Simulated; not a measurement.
We look at the surface energy of the Pt(111) slab, the mean of its two faces. Reaction: 7 Pt (fcc) → cell A.

A: a slab of Pt (fcc, Fm-3m) cut along (111), 7 atoms, hexagonal cell of 2.81 Å (6.8 Å²), symmetry P-3m1, 13.7 Å thick under 16 Å of vacuum, in-plane vectors held at the crystal's; planes from bottom to top: Pt × 7; all atoms within 0.5 Å of the crystal's sites, so no reconstruction; spin state with PBE: run without spin.

The program with PAW potentials; structures come from PBE relaxations, nuclei static, no net charge. The program runs with its PAW set soft_1. Other levels take these structures. The lattices are those relaxed with PBE, so at other levels the solids can be strained, which adds to the spread. No level here includes a dispersion term: those computed beside PBE (D3(BJ)) and r2SCAN (D4) are taken off, and the other levels were run without one. The runs are scalar-relativistic, without spin-orbit coupling.

Measured surface energy, not of this face alone: 2.49 J/m² (liquid surface tension extrapolated to 0 K by a phenomenological method; average over faces; as tabulated in Patra and co-workers, 2017, arXiv:1702.08515). It is no value for one ideal face, so it sets the scale and ranks no level.

Task: What do the levels (PBE, LDA, PBEsol, RPBE, r2SCAN) give beside the measured value?

Result: 
| Functional | computed (J/m²) | computed less measured |
|---|---|---|
| PBE | 1.51 | -0.98 |
| LDA | 2.13 | -0.36 |
| PBEsol | 1.93 | -0.56 |
| RPBE | 1.26 | -1.23 |
| r2SCAN | 1.75 | -0.74 |

The levels span 0.87 J/m², from RPBE (1.26) to LDA (2.13).
